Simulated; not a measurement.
Na2Te, response to strain

The parent structure is Na2Te in the anti-fluorite structure (space group Fm-3m, No. 225; a = 7.246 Å). Axes: x, y, z lie along the cube axes.

Strains are applied to the cell and any free atomic positions relax; under biaxial strain the out-of-plane vector relaxes too.

Calculations: PBEsol, PAW, 420 eV (spin-orbit coupling left out).

```json
[
 {"biaxial strain, plane normal [001], relaxed out of plane (%)": "0", "band gap (eV)": "2.02"},
 {"biaxial strain, plane normal [001], relaxed out of plane (%)": "0.5", "band gap (eV)": "1.99"},
 {"biaxial strain, plane normal [001], relaxed out of plane (%)": "1", "band gap (eV)": "?"},
 {"biaxial strain, plane normal [001], relaxed out of plane (%)": "1.5", "band gap (eV)": "1.94"},
 {"biaxial strain, plane normal [001], relaxed out of plane (%)": "2", "band gap (eV)": "1.91"},
 {"biaxial strain, plane normal [001], relaxed out of plane (%)": "2.5", "band gap (eV)": "1.88"},
 {"biaxial strain, plane normal [001], relaxed out of plane (%)": "3", "band gap (eV)": "1.86"}
]
```

Q: Fit E_g = E₀ + Dε (ε in %) to the rows shown and predict the withheld row.

A: Least squares on the printed values gives E₀ = 2.02 eV, D = -53.9 meV per % of strain (largest residual 0.00 eV); this predicts 1.96 eV, and the run gives 1.96 eV, in agreement.

With Te present, leaving out spin-orbit coupling can change the band edges. Whether these cells are dynamically stable was not tested.
